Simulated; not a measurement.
System: AlSiCN (P3m1, No. 156, 4 atoms in the cell; start mp-1227998). Method: dielectric-dependent PBEsol hybrid (PAW).

Settings: plane-wave cutoff 460 eV, 9×9×6 k mesh (along the axes of the cell as run), Fermi–Dirac smearing 0.01 eV, exact-exchange fraction 0.171 as found, scalar-relativistic PAW data made under PBE.

Cell (relaxed with PBEsol):

Space group P3m1 (No. 156); a = b = 3.094 Å, c = 5.027 Å, α = β = 90.00°, γ = 120.00°

| atom | site | symmetry | x | y | z |
|---|---|---|---|---|---|
| Al | 1b | 3m. | 0.3333 | 0.6667 | 0.5072 |
| Si | 1c | 3m. | 0.6667 | 0.3333 | 0.9973 |
| C | 1b | 3m. | 0.3333 | 0.6667 | 0.1085 |
| N | 1c | 3m. | 0.6667 | 0.3333 | 0.6370 |

Task: Estimate the band gap that the calculation returns.

Result: 
- band gap: 4.48 eV (on the SCF k mesh)

Note: cell and atoms aren't relaxed at this level (pressure -2.8 GPa).

Computed values are for the static lattice.

The result took about 3 core-minutes (a rough figure).

A start named mp-… is a Materials Project structure, which need not be a measured phase.
